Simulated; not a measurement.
Results of PBE (plane waves, PAW) for cubic perovskite KZnF3.

Run with plane-wave cutoff 520 eV, 8×8×8 k mesh, Fermi–Dirac smearing 0.01 eV, scalar-relativistic PAW data made under PBE.

Response to compression and expansion:

| V (Å³/atom) | P (GPa) | direct gap at Γ (eV) | smallest gap on the k mesh (eV) |
|---|---|---|---|
| 13.219 | 5.00 | 5.732 | 3.878 |
| 13.501 | 3.14 | 5.555 | 3.823 |
| 13.782 | 1.48 | 5.386 | 3.768 |
| 14.063 | 0.00 | 5.224 | 3.716 |
| 14.344 | -1.32 | 5.069 | 3.664 |
| 14.626 | -2.50 | 4.919 | 3.613 |
| 14.907 | -3.56 | 4.776 | 3.563 |

The fundamental gap (3.72 eV at the equilibrium volume, with added k points) lies elsewhere than Γ–Γ.

Note: the relaxation could not lower the start's symmetry, so the cell can be a saddle point above a distorted one.
